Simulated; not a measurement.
The parent structure is CdS in the zinc blende structure (space group F-43m, No. 216).

```
CdS
1.0
    0.00000     2.96355     2.96355
    2.96355     0.00000     2.96355
    2.96355     2.96355     0.00000
S Cd
1 1
Cartesian
  4.44532   4.44532   4.44532
  0.00000   0.00000   0.00000
```

Cartesian axes are those of the cell as printed.

Level of theory: PBE, no SOC, earlier PAW set.

For the base:

```
Item                                         Value
-----------------------------  -------------------
Shortest interatomic distance              2.567 Å
Valence-band top at Γ          0.00, 0.00, 0.00 eV
Electron mass                       0.12 mₑ (at Γ)
```

Now apply this change: uniaxial stress, 1 GPa compression along x, with the cell and atoms free to relax against it.

Problem. Predict the new shortest interatomic distance.

Solution. The shortest interatomic distance drops by 0.005 Å (2.567 Å → 2.562 Å).

Problem. Estimate the effect on the energy relative to the base.

Solution. The energy grows by 3.5 meV/atom.

Problem. What happens to the valence-band top at Γ?

Solution. The valence-band top at Γ (three highest levels, from the VBM) changes from 0.00, 0.00, 0.00 eV to 0.00, -0.15, -0.15 eV.

Problem. What happens to the electron mass?

Solution. The electron mass goes from 0.12 mₑ (at Γ) to 0.11 mₑ along x, 0.12 mₑ across (at Γ).

The levels and masses belong to the bands next to the band gap. Load acts through the strain it causes; cell and atoms are relaxed under it. Effective masses come from finite differences of ±0.01 Å⁻¹. Beyond what the load breaks, stability against distortions was not tested.
